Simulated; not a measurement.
These are PBE (plane waves to 420 eV, PAW) values and carry that method's errors.

Plane-averaged electrostatic potential energy along the normal, in eV from the Fermi level, for a constructed model of the (111) surface of fcc Ir, a pseudomorphic layer of Ta in the other hollow (bottom of the slab: a bare face, its two planes held):

(z (Å), V (eV)): (3.61, 5.53); (3.89, 5.53); (4.17, 5.53); (4.44, 5.52); (4.72, 5.52); (5.00, 5.51); (5.28, 5.48); (5.56, 5.43); (5.83, 5.32); (6.11, 5.07); (6.39, 4.55); (6.67, 3.42); (6.94, 0.98); (7.22, -4.97); (7.50, -14.18); (7.78, -21.64); (8.06, -23.79); (8.33, -19.57); (8.61, -11.19); (8.89, -3.44); (9.17, -1.51); (9.44, -5.86); (9.72, -14.64); (10.00, -22.05); (10.28, -24.34); (10.56, -20.38); (10.83, -12.13); (11.11, -4.20); (11.39, -1.95); (11.67, -6.17); (11.94, -14.86); (12.22, -22.15); (12.50, -24.31); (12.78, -20.20); (13.06, -11.89); (13.33, -3.96); (13.61, -1.67); (13.89, -5.60); (14.17, -14.22); (14.44, -21.78); (14.72, -24.36); (15.00, -20.61); (15.28, -12.46); (15.56, -4.36); (15.83, -1.75); (16.11, -5.48); (16.39, -14.03); (16.67, -21.63); (16.94, -24.29); (17.22, -20.59); (17.50, -12.45); (17.78, -4.19); (18.06, -1.12); (18.33, -3.65); (18.61, -11.60); (18.89, -19.99); (19.17, -24.22); (19.44, -22.01); (19.72, -14.61); (20.00, -6.00); (20.28, -2.07); (20.56, -4.27); (20.83, -10.52); (21.11, -18.26); (21.39, -23.49); (21.67, -22.37); (21.94, -15.78); (22.22, -8.17); (22.50, -2.19); (22.78, 1.25); (23.06, 3.09); (23.33, 4.10); (23.61, 4.64); (23.89, 4.93); (24.17, 5.08); (24.44, 5.16); (24.72, 5.20); (25.00, 5.22); (25.28, 5.23); (25.56, 5.24); (25.83, 5.24)

Set-up: 7 atoms, 14.0 Å thick at the start with caps and adatoms (thin: gaps and levels are the slab's own); mesh 16x16x1; 0.1 eV smearing; dipole correction on; 2 atoms held, the rest relaxed; held to the start's symmetry, so lower structures may exist; no spin, no spin-orbit, no U. In PBE it is, or lies within 0.01 eV a 1x1 cell of, the lowest of the 2 structures of its composition computed so far; subsurface sites and larger cells were not tried.

The vacuum level lies 5.24 eV above the Fermi level over the top face and 5.53 eV above it under the bottom face.
